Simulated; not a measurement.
System: ZrAu2 (I4/mmm, No. 139; structure not from a measured cell). Method: PBE (PAW).

Settings: plane-wave cutoff 520 eV, scalar-relativistic PAW data made under PBE.

Computed at the level's own relaxed cell.

Q: Estimate the lattice parameter a and c axis length that the calculation returns.

A: 
* **lattice parameter a**: 3.596 Å
* **c axis length**: 8.848 Å

Note: the relaxation could not lower the start's symmetry, so the cell can be a saddle point above a distorted one.

Spin–orbit coupling is not included; it can shift volumes and moduli of such heavy elements.

Static lattice: no zero-point or thermal effects.

Computing time: very roughly 12 core-minutes.
